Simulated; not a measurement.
# Li2Se: stress against strain

Li2Se (antifluorite, Fm-3m, 18.057 Å³/atom at rest) under an equal strain ε in the (111) plane with the normal axis free, as in a coherent film. PBE in a plane-wave DFT program (PAW, default set), 420 eV, 10×10×10 Γ-centred mesh, Fermi-Dirac smearing 0.05 eV; ions are relaxed within the symmetry of each cell. Stress is positive for a compressed cell.

Here s stands for strain and y for stress xx.

```csv
strain (%),stress xx (GPa)
-1.25,1.05
-0.83,0.68
-0.42,0.34
0.00,0.00
0.42,-0.32
0.83,-0.63
1.25,-0.94
2.50,?
```

Taking a straight line for y over the 7 complete rows: Means: s 0, y 0.026. About the means, the sum of products is -3.8520 and the sum of squares of s is 4.8556; the slope is their ratio. Least squares gives y = 0.026 - 0.7933·s. Residuals (row less fit): 0.032, -0.004, -0.019, -0.026, -0.013, 0.002, 0.026; standard error 0.024 (degrees of freedom: 5). The slope gives the biaxial elastic modulus of this plane = 79 ± 1.1 GPa.

Problem. What does the fit predict for y at s = 2.50, and how far is the calculated value from it?

Solution. y = 0.026 - 0.7933 × 2.50 = -1.957 GPa. The calculation gives -1.77 GPa, 0.187 GPa above the prediction (6.6 % of the range of y in the table). The row lies outside the fitted rows, so this is an extrapolation. From the scatter of the fitted rows alone, a prediction at this place has a standard error of 0.038 GPa, so the miss is 4.9 times that.

One order more, fitted to all 13 runs of the series, follows each within 0.01, so the miss is the next term of a smooth law. Rows are the converged runs of the series near zero and its far end; series whose fitted rows scatter by over a few per cent of the range, as at a crossing or softening among them, aren't shown in this form. Most that stay on the fit to the last digits aren't either.
